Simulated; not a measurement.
**ZnInGaO4: element substitutions**

The reference is an ordered model of ZnInGaO$_{4}$ (space group R3m, No. 160), with Ga and Zn in separate layers. In the real crystal (R-3m), Ga and Zn are disordered over the same sites.

```xyz
7
Lattice="1.6575 0.9570 8.5848 -1.6575 0.9570 8.5848 0.0000 -1.9139 8.5848" Properties=species:S:1:pos:R:3 pbc="T T T"
In     0.0000     0.0000    25.6783
Ga     0.0000     0.0000     5.4823
Zn     0.0000     0.0000    20.1221
O      0.0000     0.0000     3.5098
O      0.0000     0.0000    22.6338
O      0.0000     0.0000     7.4369
O      0.0000     0.0000    18.1540
```

Each row replaces one element on all its sites; cell and atoms are relaxed.

Levels (PAW, earlier PAW set): PBEsol (420 eV, without spin-orbit coupling); r2SCAN (500 eV, without spin-orbit coupling).

Band gaps by level, all at the geometries relaxed with PBEsol:

```csv
case,PBEsol,r2SCAN
base,1.17 eV,1.74 eV
Zn → Hg,zero,0.31 eV
In → Ir,zero,0.52 eV
```

Single points use the geometry relaxed with PBEsol. Spin-orbit coupling, missing from the scalar runs, can matter with Hg and Ir. Stability against distortions was not tested. As relaxed here, InGaHgO4 and ZnGaIrO4 are hypothetical phases, not in the database extracts checked. No Hubbard U is applied, and correlation can decide whether such a compound is a metal. The final runs are not spin-polarised. Gaps under 0.05 eV, about the width of the smearing, are given as zero. A zero or small gap of InGaHgO4 and ZnGaIrO4 can be the functional's error rather than a property of the material.
